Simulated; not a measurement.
System: S vacancy in Ga2S3 (Cc) (charge state +2). The step: a nearby S atom hops onto the vacant site (strongly reconstructed ends); the atom moves 3.57 Å along (-0.16, -0.49, -0.10) of the unit cell; at the end one Ga stands off the lattice site; from a vacant S site with 3 nearest neighbours to a vacant S site with 2 nearest neighbours; the moving atom starts with neighbours Ga at 2.16, Ga at 2.26 Å and ends with Ga at 2.32, Ga at 2.36, Ga at 2.41 Å. DFT values are from the program (plane-wave PAW, 420 eV unless said) in a cell of 80 host sites, spin-restricted, static, with no finite-size correction. The charge state is imposed; whether it is stable for some Fermi level was not computed. Forms of the defect that were not tried may lie lower. The start lies 0.62 eV above the end of the hop (PBE, the Γ point alone). For the PBE band: the program found a first-order saddle point.

```tsv
Level	Forward barrier (eV)	Cost of the band or of the saddle's single point
PBE, the Γ point alone, band relaxed	0.48	roughly 90 core-minutes
PBE, a 2×2×2 k-point mesh shifted by half a step, same geometries	0.55	very roughly 9 core-minutes
r2SCAN at 500 eV, the Γ point alone, same geometries	(withheld)	about 2.8 core-minutes (a rough figure)
```

### Question
What belongs in the gaps?

### Answer

- r2SCAN at 500 eV, the Γ point alone, same geometries, Forward barrier (eV): 0.53

The program is an electronic-structure code.
